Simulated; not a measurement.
# Fe: element substitutions

Take Fe in the hcp (Mg type) structure (space group P6_3/mmc, No. 194) as the base.

```cif
data_Fe2
_chemical_formula_sum 'Fe2'
_space_group_name_H-M_alt 'P 1'
_space_group_IT_number 1
_cell_length_a 2.42886
_cell_length_b 2.42886
_cell_length_c 3.84158
_cell_angle_alpha 90.000
_cell_angle_beta 90.000
_cell_angle_gamma 120.000
loop_
_space_group_symop_operation_xyz
  'x, y, z'
loop_
_atom_site_label
_atom_site_type_symbol
_atom_site_fract_x
_atom_site_fract_y
_atom_site_fract_z
_atom_site_occupancy
Fe1 Fe 0.33333 0.66667 0.25000 1
Fe2 Fe 0.66667 0.33333 0.75000 1
```

Each row replaces one element on all its sites; cell and atoms are relaxed.

Calculations: PBEsol/PAW, scalar-relativistic without spin-orbit coupling.

| case | c/a ratio | density | shortest interatomic distance |
|---|---|---|---|
| base | 1.582 | 9.45 g/cm³ | 2.378 Å |
| Fe → Al | … | … | … |
| Fe → Rh | 1.613 | 12.61 g/cm³ | 2.665 Å |
| Fe → Co | 1.615 | 9.43 g/cm³ | 2.439 Å |

Problem. Complete the table.

Solution. 
- Fe → Al, c/a ratio: 1.668
- Fe → Al, density: 2.75 g/cm³
- Fe → Al, shortest interatomic distance: 2.827 Å

Other magnetic orders were not ruled out. A substituted structure can be a hypothetical phase: it was relaxed in the symmetry of its start and not tested for stability. Fe was started with parallel moments but lost them, so its row is for non-magnetic Fe. Co is ferromagnetic. Al and Rh were run without spin polarisation. This is not the ambient-pressure structure of Fe.
